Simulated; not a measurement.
H interstitial started at a bond centre in 4H silicon carbide. These are PBE, PAW (plane waves to 420 eV) values and carry that method's errors.

Input file:

Input:
```yaml
crystal:
  lattice:
    - [9.28226442, 0.0, 0.0]
    - [0.0, 10.71823572, 0.0]
    - [0.0, 0.0, 10.12928346]
  atoms:
    - { symbol: Si, position: [-0.0034431644, -0.0217525, 0.5105659778] }
    - { symbol: Si, position: [-0.0008259853, -0.0002985007, 0.9995096858] }
    - { symbol: Si, position: [-0.0046413406, 0.1700399444, 0.2519701388] }
    - { symbol: Si, position: [-0.0008882875, 0.3345318827, 0.7441785824] }
    - { symbol: Si, position: [0.1651455867, 0.0779042428, 0.7495308686] }
    - { symbol: Si, position: [0.1657366448, 0.2545040838, 0.5032640423] }
    - { symbol: Si, position: [0.1663179293, 0.2494340756, 0.9992780499] }
    - { symbol: Si, position: [0.1667256718, 0.4160568054, 0.2492987288] }
    - { symbol: C, position: [0.0037066251, -0.0044150489, 0.1859868078] }
    - { symbol: C, position: [0.0000276983, 0.0052715041, 0.6892929096] }
    - { symbol: C, position: [0.000135169, 0.2074636596, 0.4252272046] }
    - { symbol: C, position: [-0.0008931235, 0.3334946445, 0.9382425032] }
    - { symbol: C, position: [0.1666384283, 0.0832812653, 0.9388281244] }
    - { symbol: C, position: [0.1677681766, 0.2537231337, 0.1916065795] }
    - { symbol: C, position: [0.1612201662, 0.2480371494, 0.6897211377] }
    - { symbol: C, position: [0.1670838592, 0.4159557295, 0.437663477] }
    - { symbol: Si, position: [-0.0004132246, 0.5003051926, 0.5005874539] }
    - { symbol: Si, position: [0.0009206479, 0.5000784373, 1.0001174831] }
    - { symbol: Si, position: [0.0009082891, 0.6667211648, 0.2496015798] }
    - { symbol: Si, position: [0.0060603621, 0.8346733568, 0.7514017741] }
    - { symbol: Si, position: [0.1669701917, 0.5836946562, 0.7506593815] }
    - { symbol: Si, position: [0.1684965573, 0.7454511586, 0.502869161] }
    - { symbol: Si, position: [0.1667379518, 0.749742242, 1.0006944885] }
    - { symbol: Si, position: [0.1667438092, 0.9114782811, 0.2476841787] }
    - { symbol: C, position: [-0.0003449831, 0.5006853462, 0.186895417] }
    - { symbol: C, position: [-0.0003600978, 0.5007784907, 0.6872552634] }
    - { symbol: C, position: [-0.0003701106, 0.6667484861, 0.4371250445] }
    - { symbol: C, position: [0.000209664, 0.8336199297, 0.9387544637] }
    - { symbol: C, position: [0.1657443453, 0.5835416324, 0.938104568] }
    - { symbol: C, position: [0.1657194566, 0.749823592, 0.1872655308] }
    - { symbol: C, position: [0.1672319641, 0.7493536335, 0.6870689932] }
    - { symbol: C, position: [0.1686905996, 0.9124654317, 0.4344942907] }
    - { symbol: Si, position: [0.3396706471, -0.0010348279, 0.5002541374] }
    - { symbol: Si, position: [0.3342370813, 0.0002617482, 0.9996874813] }
    - { symbol: Si, position: [0.3279644844, 0.163586371, 0.2504149725] }
    - { symbol: Si, position: [0.3342760929, 0.333398239, 0.750102993] }
    - { symbol: Si, position: [0.4994805105, 0.0839116627, 0.7494730903] }
    - { symbol: Si, position: [0.5001443259, 0.2493669446, 0.5004199475] }
    - { symbol: Si, position: [0.5005939655, 0.2504681869, 1.0003491605] }
    - { symbol: Si, position: [0.4998329597, 0.4174877371, 0.2500127508] }
    - { symbol: C, position: [0.3335685587, 0.0003818818, 0.1880612842] }
    - { symbol: C, position: [0.327817048, 0.0000694372, 0.684213091] }
    - { symbol: C, position: [0.3270476696, 0.1662687927, 0.4392575571] }
    - { symbol: C, position: [0.3341106769, 0.3336194786, 0.9383780006] }
    - { symbol: C, position: [0.500268226, 0.0838972725, 0.9385524171] }
    - { symbol: C, position: [0.5008372998, 0.2496083418, 0.1874701284] }
    - { symbol: C, position: [0.5002828253, 0.2493030908, 0.6868774304] }
    - { symbol: C, position: [0.4990972571, 0.4167107427, 0.4376208761] }
    - { symbol: Si, position: [0.3341984045, 0.5001081869, 0.5002360094] }
    - { symbol: Si, position: [0.3333316653, 0.4993303998, 1.0003875285] }
    - { symbol: Si, position: [0.3329779122, 0.6673779386, 0.2495651945] }
    - { symbol: Si, position: [0.3341764286, 0.8332456599, 0.7503359853] }
    - { symbol: Si, position: [0.4994911281, 0.5828707527, 0.7504836385] }
    - { symbol: Si, position: [0.499197374, 0.7501651661, 0.5003182366] }
    - { symbol: Si, position: [0.4997280154, 0.7498584112, 1.000690976] }
    - { symbol: Si, position: [0.5005807466, 0.9164672176, 0.249227613] }
    - { symbol: C, position: [0.3329265184, 0.5006055727, 0.1868101293] }
    - { symbol: C, position: [0.3339558334, 0.4999139678, 0.6879749995] }
    - { symbol: C, position: [0.3334562553, 0.6661185154, 0.438605297] }
    - { symbol: C, position: [0.3327837377, 0.8336471407, 0.9372893531] }
    - { symbol: C, position: [0.5006738366, 0.5832326972, 0.9373117648] }
    - { symbol: C, position: [0.4998646156, 0.7493408946, 0.1867635628] }
    - { symbol: C, position: [0.4991389765, 0.7496938957, 0.6875488653] }
    - { symbol: C, position: [0.5007257542, 0.9171975817, 0.4381192419] }
    - { symbol: Si, position: [0.6622827435, 0.0005644375, 0.4955396484] }
    - { symbol: Si, position: [0.6663826687, -0.000581217, 1.0004374776] }
    - { symbol: Si, position: [0.670026068, 0.166459877, 0.2549629837] }
    - { symbol: Si, position: [0.6666504027, 0.3327002253, 0.7493236466] }
    - { symbol: Si, position: [0.8345834941, 0.0784820022, 0.747182686] }
    - { symbol: Si, position: [0.8371551364, 0.250745761, 0.5045629433] }
    - { symbol: Si, position: [0.833120858, 0.2508183485, 0.9998927414] }
    - { symbol: Si, position: [0.8331221002, 0.4171942289, 0.25057068] }
    - { symbol: C, position: [0.6673627928, -0.0005783458, 0.1873893902] }
    - { symbol: C, position: [0.6668446344, -0.0024821767, 0.6926066701] }
    - { symbol: C, position: [0.6618240796, 0.1678303772, 0.4416670027] }
    - { symbol: C, position: [0.6667348454, 0.3333239819, 0.9388279582] }
    - { symbol: C, position: [0.8332617853, 0.0833516675, 0.9370558214] }
    - { symbol: C, position: [0.8330532099, 0.2542335329, 0.1911668663] }
    - { symbol: C, position: [0.8341684046, 0.2555179196, 0.6866593557] }
    - { symbol: C, position: [0.8333174239, 0.4160841225, 0.437301937] }
    - { symbol: Si, position: [0.667329023, 0.5005734811, 0.4996216037] }
    - { symbol: Si, position: [0.6669873683, 0.5007628487, 0.9996244418] }
    - { symbol: Si, position: [0.6667272077, 0.6664538289, 0.2490493911] }
    - { symbol: Si, position: [0.6663278688, 0.8340768877, 0.7501792379] }
    - { symbol: Si, position: [0.833348975, 0.582496649, 0.7498335766] }
    - { symbol: Si, position: [0.8356601189, 0.74500806, 0.4982268907] }
    - { symbol: Si, position: [0.8335231829, 0.7495855039, 0.9990985245] }
    - { symbol: Si, position: [0.8300855658, 0.911880522, 0.250669311] }
    - { symbol: C, position: [0.6661687438, 0.4997519561, 0.1880157002] }
    - { symbol: C, position: [0.6671735262, 0.5006536327, 0.6876086974] }
    - { symbol: C, position: [0.666882287, 0.6673540832, 0.4384121237] }
    - { symbol: C, position: [0.6669191683, 0.8332812679, 0.937085617] }
    - { symbol: C, position: [0.8331333795, 0.5839747116, 0.9384851256] }
    - { symbol: C, position: [0.8337540065, 0.7495581677, 0.187949724] }
    - { symbol: C, position: [0.8337714297, 0.7507460168, 0.687371609] }
    - { symbol: C, position: [0.8381625594, 0.9167947375, 0.4418767159] }
    - { symbol: H, position: [-0.0019016376, 0.0606970366, 0.4747988562] }
  host:
    repeats: [3, 2, 1]
    atoms:
      - { symbol: Si, position: [0.0, 0.0, 0.4998514] }
      - { symbol: Si, position: [0.0, 0.0, 0.9998514] }
      - { symbol: Si, position: [0.0, 0.3333333, 0.2499071] }
      - { symbol: Si, position: [0.0, 0.6666667, 0.7499071] }
      - { symbol: Si, position: [0.5, 0.1666667, 0.7499071] }
      - { symbol: Si, position: [0.5, 0.5, 0.4998514] }
      - { symbol: Si, position: [0.5, 0.5, 0.9998514] }
      - { symbol: Si, position: [0.5, 0.8333333, 0.2499071] }
      - { symbol: C, position: [0.0, 0.0, 0.1872999] }
      - { symbol: C, position: [0.0, 0.0, 0.6872999] }
      - { symbol: C, position: [0.0, 0.3333333, 0.4379417] }
      - { symbol: C, position: [0.0, 0.6666667, 0.9379417] }
      - { symbol: C, position: [0.5, 0.1666667, 0.9379417] }
      - { symbol: C, position: [0.5, 0.5, 0.1872999] }
      - { symbol: C, position: [0.5, 0.5, 0.6872999] }
      - { symbol: C, position: [0.5, 0.8333333, 0.4379417] }
basis:
  ecutwfc: 420
  ecutrho_ratio: 4
  xc_grid: 2
kpoints:
  mp_grid: { grid: [2, 2, 2], shift: [0.5, 0.5, 0.5] }
hamiltonian:
  xc: pbe
  dispersion: none
  pseudopotentials: { kind: paw }
total_charge: 1
scf:
  n_extra_bands: 15
  occupations: { method: fermi_dirac, width: 0.01 }
relax:
  f_tol: 0.02
  max_steps: 90
checkpoint:
  write: qp1m0.run
  write_every: 1000
output:
  forces: true
  charged_corrections:
    epsilon: [7.024, 7.024, 7.321]
    static_epsilon: [10.344, 10.344, 11.025]
    defect_position: [0.0, 0.066024, 0.475326]
```

Output (later SCF tables left out, long numbers rounded):

```
Relaxation: its limit of steps is 90 (relax.max_steps)
WARN dft: RAYON_NUM_THREADS=4 ignored (pool sized by the plan → 4); use --threads N
Pseudopotentials: kind: paw
Pseudopotential: Si, paw, valence charge 4
Pseudopotential: C, paw, valence charge 4
Pseudopotential: H, paw, valence charge 1
Functional definition: PBE
Crystal: 97 atoms, lattice volume = 1007.757 Å³
Basis set: ecut = 420 eV, 19673 PW (Γ), exchange–correlation on 128×144×144 points (8 copies of the dense FFT grid, shifted against one another)
Bands: 207, of which v1, the nominal top of the filled ones, is band 192 counted from 1 (191 counted from 0)
Symmetry: 1 space group operations
Space group: P1 (ITA 1), of the structure as read, at distance tolerance 1.0e-4 Å
k-points: 4 of 8 (time reversal used)
Initial density: superposition of atomic densities (neutral atoms scaled as one to the charged cell's electrons …
Initial wavefunctions: pseudopotential atomic-orbital guess
Eigensolver: davidson
Functional: x = pbe(κ = 0.804, μ = 0.219515), c = pbe(β = 0.066725)
SCF iter   1: F=—  HF=-42599.108593 eV  |F-HF|=—  |Δ(HF+E_count)|=         —  Δρ=9.40e-3  dr2=2.69e0  ethr=1.77e-3  ⟨swp⟩=6.0  Hψ=4110  notcnv=0  defer=7
all-band conjugate gradients solve this SCF's bands
preconditioner: auto → Resta (q_TF=auto, 2.323 Å⁻¹)
SCF iter   2: F=—  HF=-42598.611003 eV  |F-HF|=—  |Δ(HF+E_count)|=   4.98e-1  Δρ=3.95e-3  dr2=3.98e-1  ethr=7.00e-4  ⟨swp⟩=3.0  Hψ=1647  notcnv=0  defer=36
SCF iter   3: F=—  HF=-42598.525239 eV  |F-HF|=—  |Δ(HF+E_count)|=   8.58e-2  Δρ=1.53e-3  dr2=3.64e-2  ethr=1.04e-4  ⟨swp⟩=3.0  Hψ=1416  notcnv=0  defer=36
SCF iter   4: F=—  HF=-42598.516428 eV  |F-HF|=—  |Δ(HF+E_count)|=   8.81e-3  Δρ=3.83e-4  dr2=1.93e-3  ethr=9.48e-6  ⟨swp⟩=3.0  Hψ=1416  notcnv=0  defer=36
SCF iter   5: F=—  HF=-42598.519198 eV  |F-HF|=—  |Δ(HF+E_count)|=   2.77e-3  Δρ=1.06e-4  dr2=1.21e-4  ethr=5.03e-7  ⟨swp⟩=2.0  Hψ=1600  notcnv=0  defer=36
SCF iter   6: F=—  HF=-42598.519216 eV  |F-HF|=—  |Δ(HF+E_count)|=   1.75e-5  Δρ=3.65e-5  dr2=1.67e-5  ethr=3.15e-8  ⟨swp⟩=2.0  Hψ=1560  notcnv=0  defer=36
SCF iter   7: F=-42598.519216 eV  HF=-42598.519216 eV  |F-HF|=1.67e-7  |Δ(HF+E_count)|=   2.58e-7  Δρ=8.24e-6  dr2=6.76e-7  ethr=2.60e-9  ⟨swp⟩=4.0  Hψ=2956  notcnv=0
SCF 1 converged in 7 iterations: F = -42598.519216 eV  dr2 = 6.76e-7
[...]
  atom  41  C     -0.00061650    -0.00022998     0.00033208
  atom  42  C      0.00138515    -0.00122514     0.00069845
  atom  43  C      0.00316395     0.00119780     0.00185576
  atom  44  C      0.00037904    -0.00099645     0.00095063
  atom  45  C     -0.00018069    -0.00119517     0.00093292
  atom  46  C      0.00097318    -0.00021063    -0.00102064
  atom  47  C      0.00031139    -0.00145150    -0.00058241
  atom  48  C      0.00048642    -0.00122959     0.00046852
  atom  49  Si    -0.00036683     0.00145624    -0.00038478
  atom  50  Si     0.00022776     0.00078310     0.00028238
  atom  51  Si     0.00032218     0.00001058    -0.00001618
  atom  52  Si    -0.00051907     0.00076450     0.00180466
  atom  53  Si    -0.00007110    -0.00004300     0.00157450
  atom  54  Si     0.00021781     0.00149967    -0.00040369
  atom  55  Si    -0.00026310    -0.00108301     0.00113185
  atom  56  Si    -0.00080747     0.00122505    -0.00056483
  atom  57  C      0.00022775    -0.00120444     0.00023949
  atom  58  C      0.00007617    -0.00043556    -0.00076929
  atom  59  C      0.00018666     0.00099487     0.00058125
  atom  60  C     -0.00039768     0.00083272     0.00006098
  atom  61  C      0.00005396    -0.00049191    -0.00034171
  atom  62  C      0.00014837    -0.00020043     0.00035388
  atom  63  C      0.00049528    -0.00077950    -0.00014472
  atom  64  C     -0.00039505     0.00031908     0.00181200
  atom  65  Si    -0.00047111     0.00214558    -0.00285358
  atom  66  Si    -0.00028069     0.00091037     0.00040302
  atom  67  Si    -0.00100758    -0.00041345     0.00052842
  atom  68  Si     0.00008531     0.00193003    -0.00078182
  atom  69  Si    -0.00108756    -0.00039644     0.00023016
  atom  70  Si     0.00365472    -0.00030353    -0.00507767
  atom  71  Si    -0.00161949     0.00194946     0.00241355
  atom  72  Si     0.00058968     0.00166828    -0.00063477
  atom  73  C      0.00092579    -0.00046008     0.00097741
  atom  74  C      0.00116772    -0.00092300     0.00079191
  atom  75  C     -0.00007333    -0.00074992     0.00157360
  atom  76  C      0.00067309    -0.00231807    -0.00124796
  atom  77  C      0.00041759    -0.00189158    -0.00020341
  atom  78  C      0.00188760    -0.00181575    -0.00134147
  atom  79  C      0.00187947    -0.00180240     0.00062165
  atom  80  C      0.00113332    -0.00117063     0.00193849
  atom  81  Si     0.00031288    -0.00029863    -0.00017544
  atom  82  Si    -0.00082870     0.00138381     0.00062540
  atom  83  Si    -0.00024495    -0.00015773    -0.00050555
  atom  84  Si    -0.00048499     0.00048030    -0.00042597
  atom  85  Si    -0.00048269    -0.00089823     0.00070790
  atom  86  Si    -0.00262812    -0.00027730    -0.00038016
  atom  87  Si    -0.00063997    -0.00104240     0.00109704
  atom  88  Si    -0.00104437     0.00141528    -0.00089910
  atom  89  C      0.00061093    -0.00163274    -0.00015306
  atom  90  C      0.00046646    -0.00103858    -0.00049536
  atom  91  C      0.00039225     0.00031609     0.00081164
  atom  92  C      0.00031468     0.00040653    -0.00042525
  atom  93  C      0.00034407    -0.00001420    -0.00001020
  atom  94  C      0.00056697     0.00001516     0.00028670
  atom  95  C      0.00069493     0.00018467    -0.00047073
  atom  96  C     -0.00085472    -0.00193591     0.00069984
  atom  97  H      0.00979863    -0.00572635    -0.00106700
  max |Σ_I F_I| component: 7.08e-5 eV/Å
--- Charged-cell corrections in eV (Makov–Payne, q = +1.000 e, ε = [10.344, 10.344, 11.025]) ---
  F (periodic)     = -42608.181310  (uncorrected; the corrections below are reported, never added to it)
  E_corr1          = +0.191797  (monopole, q²α_M/2ε̄L, of the cell on which ε is isotropic)
  F Makov-Payne    = -42607.989513  (F + E_corr1; no measured alignment; for a localised charge, not one spread in a band: unchecked)
  no potential alignment in this run, which stands beside a crystal …
--- Band table (eV) ---
--- Relaxed structure (15 steps of the walk, 15 accepted, 0 SCFs on fresh bases) ---
  F+E_penalty+E_count = -42608.18131011 eV   max|allowed force component| = 9.798e-3 eV/Å
  atoms:
    - { symbol: Si, position: [-0.007525, -0.011292, 0.506049] }
    - { symbol: Si, position: [-0.001591, -0.000794, 0.999773] }
    - { symbol: Si, position: [-0.003514, 0.167645, 0.242243] }
    - { symbol: Si, position: [-0.000856, 0.333855, 0.751513] }
    - { symbol: Si, position: [0.165898, 0.082651, 0.750915] }
    - { symbol: Si, position: [0.173314, 0.258977, 0.505346] }
    - { symbol: Si, position: [0.165804, 0.249967, 0.999654] }
    - { symbol: Si, position: [0.165746, 0.417173, 0.249686] }
    - { symbol: C, position: [-0.002128, -0.000313, 0.187645] }
    - { symbol: C, position: [-0.002057, -0.000933, 0.689564] }
    - { symbol: C, position: [0.003798, 0.164510, 0.434370] }
    - { symbol: C, position: [-0.001228, 0.333120, 0.938716] }
    - { symbol: C, position: [0.165081, 0.083058, 0.938492] }
    - { symbol: C, position: [0.165257, 0.250205, 0.187471] }
    - { symbol: C, position: [0.165912, 0.250237, 0.689260] }
    - { symbol: C, position: [0.166515, 0.419403, 0.438157] }
    - { symbol: Si, position: [-0.000905, 0.500611, 0.501230] }
    - { symbol: Si, position: [-0.001087, 0.499936, 1.000562] }
    - { symbol: Si, position: [-0.001478, 0.666387, 0.250560] }
    - { symbol: Si, position: [-0.001340, 0.831285, 0.751924] }
    - { symbol: Si, position: [0.165988, 0.582920, 0.751133] }
    - { symbol: Si, position: [0.165623, 0.748614, 0.501174] }
    - { symbol: Si, position: [0.165625, 0.749456, 1.000790] }
    - { symbol: Si, position: [0.164783, 0.915885, 0.250002] }
    - { symbol: C, position: [-0.001179, 0.499788, 0.188088] }
    - { symbol: C, position: [-0.000839, 0.499742, 0.688196] }
    - { symbol: C, position: [-0.001518, 0.666399, 0.438697] }
    - { symbol: C, position: [-0.001292, 0.832588, 0.939096] }
    - { symbol: C, position: [0.165702, 0.582914, 0.938899] }
    - { symbol: C, position: [0.165193, 0.749609, 0.188316] }
    - { symbol: C, position: [0.165557, 0.749469, 0.688291] }
    - { symbol: C, position: [0.163562, 0.916447, 0.439381] }
    - { symbol: Si, position: [0.332265, -0.000841, 0.502028] }
    - { symbol: Si, position: [0.331852, -0.000518, 1.000669] }
    - { symbol: Si, position: [0.332235, 0.166635, 0.249879] }
    - { symbol: Si, position: [0.333832, 0.333723, 0.751645] }
    - { symbol: Si, position: [0.498680, 0.082778, 0.751276] }
    - { symbol: Si, position: [0.500549, 0.249933, 0.500997] }
    - { symbol: Si, position: [0.498986, 0.249476, 1.000497] }
    - { symbol: Si, position: [0.498998, 0.416480, 0.250470] }
    - { symbol: C, position: [0.331405, -0.000209, 0.188561] }
    - { symbol: C, position: [0.331961, -0.000523, 0.688504] }
    - { symbol: C, position: [0.332120, 0.167036, 0.439192] }
    - { symbol: C, position: [0.332601, 0.333147, 0.938897] }
    - { symbol: C, position: [0.498483, 0.082907, 0.938977] }
    - { symbol: C, position: [0.498707, 0.249739, 0.188172] }
    - { symbol: C, position: [0.499418, 0.249309, 0.687997] }
    - { symbol: C, position: [0.499451, 0.415969, 0.438599] }
    - { symbol: Si, position: [0.334193, 0.501233, 0.501039] }
    - { symbol: Si, position: [0.332539, 0.499955, 1.000641] }
    - { symbol: Si, position: [0.332239, 0.666510, 0.250530] }
    - { symbol: Si, position: [0.332271, 0.832573, 0.751229] }
    - { symbol: Si, position: [0.499405, 0.583045, 0.750976] }
    - { symbol: Si, position: [0.498954, 0.749412, 0.500997] }
    - { symbol: Si, position: [0.498830, 0.749611, 1.000720] }
    - { symbol: Si, position: [0.498197, 0.916137, 0.250516] }
    - { symbol: C, position: [0.332434, 0.499839, 0.188068] }
    - { symbol: C, position: [0.332761, 0.499777, 0.688164] }
    - { symbol: C, position: [0.332484, 0.666935, 0.438585] }
    - { symbol: C, position: [0.332058, 0.832940, 0.939014] }
    - { symbol: C, position: [0.499122, 0.583019, 0.938770] }
    - { symbol: C, position: [0.498696, 0.749709, 0.188182] }
    - { symbol: C, position: [0.498896, 0.749543, 0.688165] }
    - { symbol: C, position: [0.497810, 0.916306, 0.438650] }
    - { symbol: Si, position: [0.663753, -0.001051, 0.501346] }
    - { symbol: Si, position: [0.664952, -0.000662, 1.000605] }
    - { symbol: Si, position: [0.665031, 0.165994, 0.249873] }
    - { symbol: Si, position: [0.665656, 0.333026, 0.750523] }
    - { symbol: Si, position: [0.830992, 0.082317, 0.751689] }
    - { symbol: Si, position: [0.830961, 0.250067, 0.502799] }
    - { symbol: Si, position: [0.831613, 0.249885, 0.999203] }
    - { symbol: Si, position: [0.832199, 0.416736, 0.249923] }
    - { symbol: C, position: [0.664874, -0.000427, 0.188143] }
    - { symbol: C, position: [0.665037, -0.000652, 0.688255] }
    - { symbol: C, position: [0.668051, 0.165501, 0.438378] }
    - { symbol: C, position: [0.665452, 0.332962, 0.938112] }
    - { symbol: C, position: [0.831678, 0.082919, 0.938824] }
    - { symbol: C, position: [0.830439, 0.250452, 0.186704] }
    - { symbol: C, position: [0.833788, 0.248727, 0.687859] }
    - { symbol: C, position: [0.834350, 0.414398, 0.438410] }
    - { symbol: Si, position: [0.665960, 0.498719, 0.500844] }
    - { symbol: Si, position: [0.665621, 0.499713, 1.000464] }
    - { symbol: Si, position: [0.665203, 0.666154, 0.250429] }
    - { symbol: Si, position: [0.665254, 0.832583, 0.751161] }
    - { symbol: Si, position: [0.832245, 0.582744, 0.751112] }
    - { symbol: Si, position: [0.830992, 0.747429, 0.501147] }
    - { symbol: Si, position: [0.831810, 0.749383, 1.000691] }
    - { symbol: Si, position: [0.831078, 0.915786, 0.249676] }
    - { symbol: C, position: [0.665556, 0.499595, 0.188041] }
    - { symbol: C, position: [0.666040, 0.499247, 0.687925] }
    - { symbol: C, position: [0.665234, 0.665065, 0.438541] }
    - { symbol: C, position: [0.665424, 0.832918, 0.938867] }
    - { symbol: C, position: [0.832246, 0.582881, 0.938795] }
    - { symbol: C, position: [0.831902, 0.749472, 0.188075] }
    - { symbol: C, position: [0.831916, 0.749253, 0.688259] }
    - { symbol: C, position: [0.828710, 0.914236, 0.438216] }
    - { symbol: H, position: [0.105867, 0.109715, 0.421926] }
```
